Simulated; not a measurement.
# MgO under a change: biaxial strain −0.14 %, plane normal [111], relaxed out of plane

Start from MgO in the rock salt structure (space group Fm-3m, No. 225; a = 4.254 Å). Axes: x, y, z lie along the cube axes.

It is then changed as follows: biaxial strain −0.14 %, plane normal [111], relaxed out of plane (Cartesian); in-plane vectors clamped, the third vector and the atoms free.

Calculations: PBE (PAW, no SOC), earlier PAW set. k-mesh 13×13×13 (Γ-centred); smearing 0.05 eV (Fermi–Dirac).

- Volume per atom: 9.60 Å³ (base 9.63 Å³)
- Space group: R-3m (No. 166) (base Fm-3m (No. 225))
- Shortest interatomic distance: 2.126 Å (base 2.127 Å)
- Energy relative to the base (free energy F): +0.1 meV/atom
- Pressure (mean of the normal stresses, compression positive): 0.35 GPa (base 0.00 GPa)
- Band gap: 4.48 eV (base 4.46 eV)
- Gap character: direct at Γ (base direct at Γ)
- Electron mass (principal values): 0.34 mₑ (at Γ) (base 0.34 mₑ (at Γ))
- Valence-band top at Γ (three highest levels, from the VBM): 0.00, 0.00, -0.01 eV (base 0.00, 0.00, 0.00 eV)
- Out-of-plane strain: +0.05 %
- Mean in-plane stress (compression positive): +0.5 GPa

Final structure (turned so that z lies along the plane normal):

```
MgO
1.0
    3.00414     0.00000     0.00000
    1.50207     2.60166     0.00000
    1.50207    -0.86722     2.45745
O Mg
1 1
Direct
  0.00000   0.00000   0.00000
  0.00000   0.50000   0.50000
```

Effective masses come from finite differences of ±0.01 Å⁻¹. One number stands for values within 4 % of each other. Stability against distortions was not tested. Labels are those of the standard path for the cell's own space group.
